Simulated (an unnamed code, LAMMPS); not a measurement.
## Σ57 (558) [1-10] symmetric tilt, annealed from start 1, in Ge (diamond structure)

Cell 43.49 × 16.29 × 26.40 Å, Ge768, 768 atoms. Prepared with Tersoff's 1989 multicomponent potential (SiCGe.tersoff) in LAMMPS: 40 ps at 1300 K, cooling over 40 ps and minimisation with the cell free along the normal, at the potential's lattice parameter; then scaled to the PBE one. 

That structure was relaxed on with the unnamed code with PBE, support functions at accuracy medium on the grid of 370 eV. Basis: localised support functions (accuracy medium) on a full density matrix. k-points: zone centre alone; occupations: Fermi-Dirac, 0.020 eV; spin polarisation not allowed. No spin-orbit coupling.

What does DFT change in the classical structure?

The energy falls by 9.1 meV an atom over 9 steps; atoms move by 0.141 Å root mean square, 0.81 Å at most.
| quantity | classical minimum | after DFT steps |
|---|---|---|
| 3-fold atoms (%) | 1.0 | 0.0 |
| 4-fold atoms (%) | 95.8 | 94.8 |
| 5-fold atoms (%) | 3.1 | 5.2 |
| spread of bond angles (°) | 7.6 | 9.6 |
| energy over the crystal(s), each by its own level (eV/atom) | 0.115 | 0.074 |
